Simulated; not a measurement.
Step 6 of a relaxation of a melt-quenched model of amorphous silicon (Si$_{64}$). It is a model cell: composition and starting density were chosen by hand, and all elements were melted together.

```
CELL_PARAMETERS angstrom
     10.93808     0.00000     0.00000
      0.00000    10.93808     0.00000
      0.00000     0.00000    10.93808
ATOMIC_POSITIONS crystal
  Si 0.75232 0.66079 0.17869
  Si 0.68101 0.24778 0.29010
  Si 0.83573 0.12706 0.19907
  Si 0.50999 0.81820 0.03019
  Si 0.77806 0.98440 0.72691
  Si 0.51491 0.40498 0.27947
  Si 0.56971 0.92195 0.71455
  Si 0.02358 0.58500 0.94217
  Si 0.28462 0.62972 0.63962
  Si 0.72721 0.82238 0.02782
  Si 0.07692 0.07441 0.84159
  Si 0.96602 0.65006 0.56042
  Si 0.60710 0.50639 0.10857
  Si 0.14610 0.34906 0.66112
  Si 0.36449 0.29934 0.69170
  Si 0.06604 0.30979 0.24959
  Si 0.98926 0.78502 0.38929
  Si 0.03207 0.39566 0.83996
  Si 0.93301 0.28889 0.08425
  Si 0.93695 0.99788 0.34704
  Si 0.19407 0.05406 0.51227
  Si 0.73528 0.37570 0.62789
  Si 0.66056 0.68105 0.38102
  Si 0.87342 0.06995 0.54448
  Si 0.14131 0.51413 0.51188
  Si 0.75865 0.58701 0.55167
  Si 0.52975 0.11445 0.99021
  Si 0.51970 0.12423 0.20498
  Si 0.48495 0.55560 0.43086
  Si 0.46983 0.29377 0.89043
  Si 0.09997 0.86203 0.07582
  Si 0.45306 0.91945 0.21475
  Si 0.38117 0.23237 0.32326
  Si 0.55022 0.03318 0.53330
  Si 0.43189 0.95261 0.88567
  Si 0.23497 0.95394 0.21473
  Si 0.18886 0.86395 0.40650
  Si 0.15450 0.66123 0.15008
  Si 0.96479 0.45176 0.37122
  Si 0.44799 0.48911 0.63781
  Si 0.21396 0.91185 0.89652
  Si 0.35493 0.74974 0.47529
  Si 0.90917 0.30413 0.51745
  Si 0.95937 0.62604 0.24145
  Si 0.37872 0.15890 0.52786
  Si 0.27056 0.37854 0.21860
  Si 0.69562 0.19964 0.50023
  Si 0.53223 0.85661 0.40703
  Si 0.45761 0.61800 0.99397
  Si 0.81812 0.80105 0.83003
  Si 0.86002 0.11353 0.87186
  Si 0.26903 0.56883 0.33154
  Si 0.20083 0.71275 0.81853
  Si 0.29409 0.35040 0.00466
  Si 0.99286 0.70348 0.76590
  Si 0.66502 0.72056 0.70392
  Si 0.73655 0.03952 0.03053
  Si 0.65058 0.41445 0.91735
  Si 0.55525 0.57104 0.80528
  Si 0.05496 0.14738 0.64003
  Si 0.11172 0.24197 0.96784
  Si 0.25075 0.56148 0.98462
  Si 0.82518 0.32512 0.82814
  Si 0.12578 0.11148 0.31835
```

The numbers are results of PBE, scalar-relativistic without spin-orbit coupling (plane waves to 420 eV, PAW), not measurements. Sampling: one k-point at (1/4, 1/4, 1/4); Fermi-Dirac width 0.05 eV; no spin polarisation.

Question: Give the forces on the atoms.

Answer: 
```tsv
atom	Fx	Fy	Fz
Si1	-0.02	0.01	0.01
Si2	-0.04	-0.28	0.14
Si3	0.01	0.21	-0.14
Si4	0.01	-0.02	0.01
Si5	0.02	0.00	0.00
Si6	0.83	-0.39	0.05
Si7	-0.05	-0.03	0.01
Si8	0.05	0.00	-0.03
Si9	0.02	0.00	0.00
Si10	0.01	0.02	0.04
Si11	-0.03	0.01	-0.01
Si12	0.05	0.02	-0.05
Si13	-0.13	0.02	-0.02
Si14	-0.01	-0.02	-0.06
Si15	-0.02	0.06	0.02
Si16	0.14	0.15	0.00
Si17	-0.01	0.07	0.00
Si18	-0.04	-0.04	-0.03
Si19	0.06	-0.05	0.04
Si20	-0.06	0.08	0.09
Si21	0.03	-0.01	-0.04
Si22	0.04	0.04	0.02
Si23	-0.03	0.02	0.02
Si24	-0.13	0.02	-0.06
Si25	-0.08	-0.03	0.06
Si26	-0.06	0.06	0.02
Si27	0.04	0.00	-0.03
Si28	-0.08	-0.10	-0.02
Si29	-0.05	-0.14	-0.20
Si30	-0.05	0.03	0.00
Si31	0.02	-0.01	0.03
Si32	-0.03	-0.05	0.01
Si33	-0.06	0.16	-0.06
Si34	-0.02	-0.01	0.02
Si35	0.00	-0.03	0.01
Si36	-0.04	-0.03	0.04
Si37	0.04	0.02	0.05
Si38	0.02	-0.07	0.06
Si39	-0.06	-0.04	-0.12
Si40	-0.05	0.05	-0.02
Si41	0.00	0.01	0.00
Si42	-0.08	0.05	-0.02
Si43	-0.03	0.08	-0.01
Si44	-0.05	0.07	-0.01
Si45	0.05	0.06	-0.04
Si46	-0.19	0.04	0.07
Si47	-0.02	-0.08	0.13
Si48	0.00	0.01	-0.02
Si49	0.01	0.00	-0.02
Si50	-0.01	0.01	-0.02
Si51	0.02	-0.01	-0.05
Si52	0.02	0.00	0.06
Si53	-0.02	0.00	-0.03
Si54	-0.01	0.06	0.06
Si55	-0.03	-0.02	-0.05
Si56	-0.02	0.01	0.02
Si57	0.00	0.00	0.03
Si58	-0.04	0.02	-0.01
Si59	-0.01	-0.05	-0.03
Si60	0.25	0.03	0.05
Si61	0.05	-0.02	-0.04
Si62	-0.02	0.02	0.03
Si63	-0.04	-0.02	0.01
Si64	-0.09	0.00	0.01
```
(forces in eV/Å)
